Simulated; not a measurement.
Worked example: self-consistent single point of TaS2 (P1, 6 atoms in the cell) in the unnamed code.

Level of theory: PBEsol, PAW files made with PBE (plane waves; the unnamed code).

The change in words: atoms moved at random. Reference geometry:
```
CELL_PARAMETERS angstrom
      1.67991     0.96990    12.46710
     -1.67991     0.96990    12.46710
      0.00000    -1.93979    12.46710
ATOMIC_POSITIONS crystal
  Ta 0.08311 0.08311 0.08311
  Ta 0.91711 0.91711 0.91711
  S  0.37573 0.37573 0.37573
  S  0.54250 0.54250 0.54250
  S  0.79054 0.79054 0.79054
  S  0.62501 0.62501 0.62501
```

Reference input (self-consistent single point, DFT, PBEsol, plane waves, PAW files made with PBE): kpoints.mp_grid.grid = 6 6 6; hamiltonian.xc = pbesol; hamiltonian.pseudopotentials = {kind: paw} (the program's default PAW files); scf.occupations.method = gaussian; scf.occupations.width = 0.02 Ry. This run's input differs from it in these lines:

Unnamed-code input:
```diff
@@ -6,8 +6,8 @@
   atoms:
-    - { symbol: Ta, position: [0.08311000, 0.08311000, 0.08311000] }
-    - { symbol: Ta, position: [0.91710700, 0.91710700, 0.91710700] }
-    - { symbol: S, position: [0.37573300, 0.37573300, 0.37573300] }
-    - { symbol: S, position: [0.54250300, 0.54250300, 0.54250300] }
-    - { symbol: S, position: [0.79053700, 0.79053700, 0.79053700] }
-    - { symbol: S, position: [0.62501300, 0.62501300, 0.62501300] }
+    - { symbol: Ta, position: [0.08894200, 0.07773300, 0.08751600] }
+    - { symbol: Ta, position: [0.91762100, 0.91564000, 0.91516300] }
+    - { symbol: S, position: [0.36496400, 0.39509100, 0.36564200] }
+    - { symbol: S, position: [0.55030800, 0.53406300, 0.54331500] }
+    - { symbol: S, position: [0.80035700, 0.78180400, 0.78797100] }
+    - { symbol: S, position: [0.61181100, 0.62967200, 0.63439600] }
 kpoints:
```

Log, with long lists cut:

```
SCF iter   1: F=—  HF=-23164.308400 eV  |F-HF|=—  |Δ(HF+E_count)|=         —  Δρ=5.98e-2  dr2=2.20e1  ethr=3.10e-3  ⟨swp⟩=7.1  Hψ=17985  notcnv=0
all-band conjugate gradients solve this SCF's bands
preconditioner: auto → Kerker (q_TF=auto, 2.352 Å⁻¹)
SCF iter   2: F=—  HF=-23162.281791 eV  |F-HF|=—  |Δ(HF+E_count)|=    2.03e0  Δρ=3.32e-2  dr2=8.86e0  ethr=3.10e-3  ⟨swp⟩=2.9  Hψ=5905  notcnv=0  defer=97
   [... lines left out ...]
SCF iter   8: F=—  HF=-23160.963833 eV  |F-HF|=—  |Δ(HF+E_count)|=   3.09e-5  Δρ=3.46e-5  dr2=3.06e-6  ethr=8.48e-8  ⟨swp⟩=2.0  Hψ=5373  notcnv=0  defer=72
SCF iter   9: F=—  HF=-23160.963835 eV  |F-HF|=—  |Δ(HF+E_count)|=   2.16e-6  Δρ=1.37e-5  dr2=2.56e-6  ethr=6.12e-9  ⟨swp⟩=2.0  Hψ=5034  notcnv=0  defer=72
SCF iter  10: F=—  HF=-23160.963835 eV  |F-HF|=—  |Δ(HF+E_count)|=   6.69e-8  Δρ=3.68e-6  dr2=1.60e-7  ethr=5.13e-9  ⟨swp⟩=1.0  Hψ=3401  notcnv=0  defer=72
SCF iter  11: F=-23160.963835 eV  HF=-23160.963835 eV  |F-HF|=1.27e-8  |Δ(HF+E_count)|=   4.67e-9  Δρ=1.53e-6  dr2=1.89e-8  ethr=2.00e-10  ⟨swp⟩=12.1  Hψ=17929  notcnv=0
SCF 1 converged in 11 iterations: F = -23160.963835 eV  dr2 = 1.89e-8
Free energy (F): -23160.963835 eV
Internal energy: -23160.816847 eV  (E = F + TS)
E sigma→0 (E₀):  -23160.890341 eV
Entropy (-TS):   -0.146988 eV (-24.498 meV/atom)
Fermi energy:    9.177650 eV
--- Forces (eV/Å), atoms counted from 1 ---
  atom   1  Ta    -0.08180252     0.13596980    -1.79213735
  atom   2  Ta    -0.04237324    -0.24144007     0.93346682
  atom   3  S      0.32135678    -0.12315428     0.92023506
  atom   4  S     -0.14823406     0.06225172    -0.31732454
  atom   5  S     -0.23981903    -0.01489724     0.86629787
  atom   6  S      0.19087256     0.18126884    -0.61054537
--- Stress (GPa, compression-positive) ---
       -2.908900      -0.456726      -0.439813
       -0.456726      -3.094011       0.468866
       -0.439813       0.468866      -1.912804
  P = ⅓ Tr σ = -2.6386 GPa (-26.386 kbar)
  The stress holds the Pulay correction. Without it, at fixed plane waves, as pw.x and ABINIT print it: P = -2.6677 GPa
```

The run converged in 11 iterations. Against the reference run the free energy goes up by 19.4 meV/atom, the pressure goes from -2.81 to -2.64 GPa and the largest force goes from 0.117 to 1.799 eV/Å.

The starting cell comes from a database of computed structures (which also holds hypothetical and non-ambient phases and stackings), without a prior relaxation at this level. For this run, on top of that: atoms moved at random. Spin polarisation is off. Forces in this geometry exceed 1 eV/Å. The unnamed code's pressure includes its estimate of the finite-basis (Pulay) stress.

Cost on one core of a shared machine: roughly 30 s.
